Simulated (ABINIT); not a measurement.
Troubleshooting ABINIT: a failed run on K4Br2O (I4/mmm, 7 atoms in the cell). The aim is a self-consistent single point with DFT, PBEsol, plane waves, PAW (JTH v2.0 PBE PAW, files made for PBE).

The input file:

```
# K4Br2O, JTH v2.0 PBE PAW
pp_dirpath "./"
pseudos "K.GGA_PBE-JTH.xml, Br.GGA_PBE-JTH.xml, O.GGA_PBE-JTH.xml"
acell 3*1.0 Angstrom
rprim
        -2.5712600000    2.5712600000    8.2497450000
         2.5712600000   -2.5712600000    8.2497450000
         2.5712600000    2.5712600000   -8.2497450000
natom 7
ntypat 3
znucl 19 35 8
typat 1 1 1 1 2 2
xred
         0.1548500000    0.1548500000    0.0000000000
         0.8451500000    0.8451500000    0.0000000000
         0.5000000000    0.0000000000    0.5000000000
         0.0000000000    0.5000000000    0.5000000000
         0.3558500000    0.3558500000    0.0000000000
         0.6441500000    0.6441500000    0.0000000000
         0.0000000000    0.0000000000    0.0000000000
ecut 24
pawecutdg 48
pawxcdev 0
ixc -116133
occopt 1
nband 32
kptopt 1
ngkpt 5 5 5
nshiftk 1
shiftk 0 0 0
nstep 60
tolvrs 1.0e-10
prtwf 0
prtden 0
```

Log, with long lists cut:

```
 Netcdf library supports MPI-IO
-instrng: 34 lines of input have been read from file run.abi

 For atom type 1, psp file is ./K.GGA_PBE-JTH.xml
 For atom type 2, psp file is ./Br.GGA_PBE-JTH.xml
 For atom type 3, psp file is ./O.GGA_PBE-JTH.xml

 inpspheads: deduce mpsang = 3, n1xccc = 1.

=======================================================
 invars1m : enter jdtset= 0

--- !WARNING
src_file: m_parser.F90
src_line: 353
message: |
    Attempted to read ndig: 4 integer digits
    from string(1:ndig)= `XRED` to initialize an integer variable
    iomsg: Bad integer for item 1 in list input
...

--- !ERROR
src_file: m_parser.F90
src_line: 2071
mpi_rank: 0
message: |
    An error occurred reading data for keyword ` TYPAT`,
    looking for 7 elements.
    There is a problem with the input string:
     XRED 0.1548500000 0.1548500000 0.0000000000 0.8451500000 0.8451500000 0.0000000000 0.5000000000 0.0000000000 0.5000000000 0.0000000000 0.5000000000 0.5000000000 0.3558500000 0.3558500000 0.0000000000 0.6441500000 0.6441500000 0.0000000000 [...]
    Maybe a disagreement between the declared dimension of the array,
    and the number of items provided.
    Action: correct your input file and especially the keyword:  TYPAT
...

 abinit_abort: decision taken to exit. Check above messages for more info
Abort(13) on node 0 (rank 0 in comm 0): application called MPI_Abort(MPI_COMM_WORLD, 13) - process 0

--- !ERROR
src_file: m_parser.F90
src_line: 2071
mpi_rank: 0
message: |
    An error occurred reading data for keyword ` TYPAT`,
    looking for 7 elements.
    There is a problem with the input string:
     XRED 0.1548500000 0.1548500000 0.0000000000 0.8451500000 0.8451500000 0.0000000000 0.5000000000 0.0000000000 0.5000000000 0.0000000000 0.5000000000 0.5000000000 0.3558500000 0.3558500000 0.0000000000 0.6441500000 0.6441500000 0.0000000000 [...]
    Maybe a disagreement between the declared dimension of the array,
    and the number of items provided.
    Action: correct your input file and especially the keyword:  TYPAT
...
```

Q: Read the log: what does the program object to, and what is the fix?

A: The fault is a list of atom types shorter than the atom count. Every atom needs a type. To fix it, complete the list. The program stopped before any SCF iteration.

An input that runs soundly differs in these lines (not the only fix; some lines may just follow from the change or write a value another way):
```diff
-typat 1 1 1 1 2 2
+typat 1 1 1 1 2 2 3
```

With that input, the run converged in 26 iterations: free energy E − TS -4284.84 eV; top of the valence band (on the code's own zero) 2.07 eV; gap on the k-point mesh 0.98 eV; pressure -0.24 GPa; largest force (vector length) 0.034 eV/Å (DFT, PBEsol, plane waves, PAW (JTH v2.0 PBE PAW, files made for PBE)).

On the sound input: the starting cell comes from a database of computed structures (which also holds hypothetical and non-ambient phases and stackings), without a prior relaxation at this level. The potentials were made for another functional than the one used.
